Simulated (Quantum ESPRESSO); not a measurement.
**How far to go with the plane-wave cutoff: GaAs (R3m, 2 atoms in the cell)**

```xyz
2
Lattice="0.0000 2.8391 2.8391 2.8391 0.0000 2.8391 2.8391 2.8391 0.0000" Properties=species:S:1:pos:R:3 pbc="T T T"
Ga     0.0289     0.0289     0.0289
As     1.4196     1.4196     1.4196
```

Level of theory: PBEsol, PSlibrary ultrasoft (PBE) pseudopotentials (plane waves; Quantum ESPRESSO).

Base settings: ecutwfc = 70 Ry; ecutrho = 420 Ry; occupations = smearing; smearing = fermi-dirac; degauss = 0.00147 Ry; input_dft = pbesol; potentials = {Ga: Ga.pbe-dn-rrkjus_psl.1.0.0.UPF, As: As.pbe-n-rrkjus_psl.1.0.0.UPF}; K_POINTS = automatic 3 3 3 0 0 0; conv_thr = 1e-10 Ry; mixing_beta = 0.5.

Moved along: ecutrho.

The second cell is the first with its lattice scaled by 0.98.

The mesh stays at the base's, so the ladder's end is converged at best in this setting alone.

Only quantities that move along the ladder and can be compared are tabulated; the gap is left out on so coarse a mesh.

The count of work is k-points × plane waves × bands × iterations; it is no time. Core times come from one kind of shared machine, to one figure; runs under 30 s give none.

The starting cell has typed, rounded lattice constants, without a prior relaxation at this level. Its lattice was rescaled by up to half a per cent. One atom was moved a little off its site on purpose.

Steps (ecutwfc): 24 Ry; 28 Ry; 32 Ry; 35 Ry; 38 Ry; 42 Ry; 49 Ry; 56 Ry; 63 Ry; 70 Ry; 77 Ry; 84 Ry; 94 Ry; 105 Ry; 122 Ry; 140 Ry; 168 Ry.

**Question.** What is the coarsest ecutwfc that holds the free energy within 0.5 meV/atom of the last step, with all finer ones?

**Answer.** 105 Ry, at 0.43 of the last step's count of work and about 0.4 of the last step's time; the step before is off by 0.98 meV/atom.

**Question.** What is the coarsest ecutwfc that holds the energy of the compressed cell less the first within 0.5 meV/atom of the last step, with all finer ones?

**Answer.** 70 Ry, at 0.31 of the last step's count of work; the step before is off by 0.66 meV/atom.

**Question.** What is the coarsest ecutwfc that holds the forces within 0.005 eV/Å of the last step, with all finer ones?

**Answer.** 42 Ry, at 0.11 of the last step's count of work; the step before is off by 0.008 eV/Å.

```tsv
ecutwfc	free energy less the last step's (meV/atom)	energy of the compressed cell less the first (meV/atom)	pressure (GPa)	largest difference of a force vector from the last step's (eV/Å)	count of work / last	core time / last (rough)
24 Ry	517.97	71.42	-2.08	0.082	0.034	–
28 Ry	320.26	66.05	2.82	0.074	0.047	–
32 Ry	239.30	57.51	2.85	0.028	0.063	–
35 Ry	190.37	57.04	1.04	0.003	0.078	–
38 Ry	128.08	48.04	-0.94	0.008	0.095	–
42 Ry	58.55	34.89	-1.17	0.004	0.11	–
49 Ry	13.75	28.96	0.76	0.001	0.17	–
56 Ry	11.27	28.77	0.98	0.001	0.17	–
63 Ry	7.14	28.30	0.77	0.000	0.27	–
70 Ry	3.00	27.85	0.81	0.000	0.31	–
77 Ry	1.65	27.80	0.91	0.000	0.41	–
84 Ry	1.50	27.80	0.92	0.000	0.33	0.4
94 Ry	0.98	27.74	0.89	0.000	0.47	0.4
105 Ry	0.39	27.68	0.90	0.000	0.43	0.4
122 Ry	0.27	27.67	0.91	0.000	0.73	0.5
140 Ry	0.07	27.65	0.91	0.000	0.81	0.6
168 Ry	0.00	27.65	0.91	0.000	1.0	1
```

The energy difference between the two cells stays within 1 meV/atom of the last step's from 63 Ry on, the total only from 94 Ry on: much of the error is common to both cells and cancels.

Two neighbours can agree and both be off: 32 Ry and 35 Ry differ by 0.47 meV/atom in the energy of the compressed cell less the first, yet lie about 29 meV/atom from the last step.

At the lowest cutoff the pressure lies 3.0 GPa under the last step's, the usual sign of Pulay stress in an incomplete plane-wave basis.
